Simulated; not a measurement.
Time series of an NVE run of Si2W, cell Si36W18, first heated far above this temperature, then brought to it, below the measured melting point of 2433 K (tabulated, unchecked) (supercooled) [in the run: it was liquid; density 7.69 g/cm³, volume +28 % from the start crystal's]. Method: PBE (plane waves, PAW). Free energies are counted from the first row's. On the run's last frame a denser k-mesh moved the forces by 0.021 eV/Å rms, the static pressure by -0.01 GPa and the free energy by 0 meV/atom, which is about how far such values are converged.

| t (fs) | F − F0 (eV) | E_kin (eV) | P (GPa) |
|---|---|---|---|
| 0.0 | 0.000 | 11.740 | 0.23 |
| 60.0 | -2.902 | 14.638 | -0.80 |
| 120.0 | -2.904 | 14.645 | -0.12 |
| 180.0 | -1.159 | 12.896 | 0.64 |
| 240.0 | -3.518 | 15.254 | 0.15 |
| 300.0 | -5.585 | 17.309 | -1.49 |
| 360.0 | -2.411 | 14.145 | 0.51 |
| 420.0 | -2.805 | 14.540 | 0.69 |
| 480.0 | -2.893 | 14.629 | 1.53 |
| 540.0 | -1.284 | 13.025 | 1.48 |
| 600.0 | -3.314 | 15.053 | -1.77 |
| 660.0 | -5.219 | 16.949 | -1.58 |
| 720.0 | -4.115 | 15.846 | -0.95 |
| 780.0 | -2.755 | 14.485 | 0.44 |
| 840.0 | -2.067 | 13.803 | -0.85 |
| 900.0 | -1.286 | 13.025 | -1.93 |
| 960.0 | -3.021 | 14.759 | -2.22 |
| 1020.0 | -3.070 | 14.807 | -2.21 |
| 1080.0 | -2.983 | 14.721 | -1.61 |
| 1140.0 | -3.036 | 14.769 | -1.35 |
| 1200.0 | -3.683 | 15.418 | -2.91 |
| 1260.0 | -1.623 | 13.357 | -0.90 |
| 1320.0 | -4.238 | 15.972 | -1.81 |
| 1380.0 | -2.800 | 14.539 | -1.96 |
| 1440.0 | -4.850 | 16.585 | -1.80 |
| 1500.0 | -4.481 | 16.211 | -3.07 |
| 1560.0 | -2.654 | 14.387 | 0.44 |
| 1620.0 | -1.600 | 13.334 | 1.70 |
| 1680.0 | -3.049 | 14.775 | -2.10 |
| 1740.0 | -3.281 | 15.016 | 0.39 |
| 1800.0 | -3.787 | 15.520 | -0.14 |
| 1860.0 | -2.397 | 14.132 | -1.02 |
| 1920.0 | -4.558 | 16.288 | -0.78 |
| 1980.0 | -0.580 | 12.318 | -1.17 |
| 2040.0 | -3.187 | 14.918 | -1.48 |
| 2100.0 | -2.302 | 14.039 | 0.21 |
| 2160.0 | -6.420 | 18.149 | -1.32 |
| 2220.0 | -5.211 | 16.943 | -2.54 |
| 2280.0 | -5.399 | 17.127 | -2.36 |
| 2340.0 | -2.456 | 14.194 | -2.31 |
| 2400.0 | -3.283 | 15.015 | -2.44 |
| 2460.0 | -5.355 | 17.086 | -1.77 |
| 2520.0 | -3.460 | 15.198 | 0.56 |
| 2580.0 | -3.790 | 15.525 | 1.02 |
| 2640.0 | -4.969 | 16.701 | 0.69 |
| 2700.0 | -6.541 | 18.262 | 0.05 |
| 2760.0 | -5.798 | 17.525 | -1.59 |
| 2820.0 | -1.181 | 12.920 | 1.03 |
| 2880.0 | -4.204 | 15.940 | 1.14 |
| 2940.0 | -2.803 | 14.542 | 1.41 |
| 3000.0 | -1.936 | 13.673 | 0.42 |
| 3060.0 | -3.777 | 15.513 | -0.05 |
| 3120.0 | -4.682 | 16.412 | -0.97 |
| 3180.0 | -3.945 | 15.681 | -1.24 |
| 3240.0 | -1.600 | 13.340 | -2.54 |
| 3300.0 | -3.403 | 15.141 | -3.18 |
| 3360.0 | -2.365 | 14.100 | -2.62 |
| 3420.0 | -1.246 | 12.991 | -2.92 |
| 3480.0 | -3.620 | 15.355 | -2.09 |
| 3540.0 | -2.912 | 14.646 | -2.55 |
| 3600.0 | -2.308 | 14.043 | 0.58 |
| 3660.0 | -3.988 | 15.724 | -4.02 |
| 3720.0 | -2.130 | 13.871 | -0.95 |
| 3780.0 | -4.480 | 16.210 | -3.01 |
| 3840.0 | -2.675 | 14.413 | -3.50 |
| 3900.0 | -2.105 | 13.844 | -2.38 |
| 3960.0 | -5.124 | 16.855 | -2.07 |
| 4020.0 | -3.393 | 15.126 | -2.77 |

Task: Estimate the mean temperature and pressure of the run and judge its energy conservation.

Result: With 3N − 3 = 159 degrees of freedom, T = 2⟨E_kin⟩/((3N − 3)k_B) = 2191 ± 24 K over all steps; mean pressure -1.05 ± 0.44 GPa; F + E_kin drifts by 0.00 meV/atom per ps, negligible against 3k_BT/2 = 283 meV/atom.
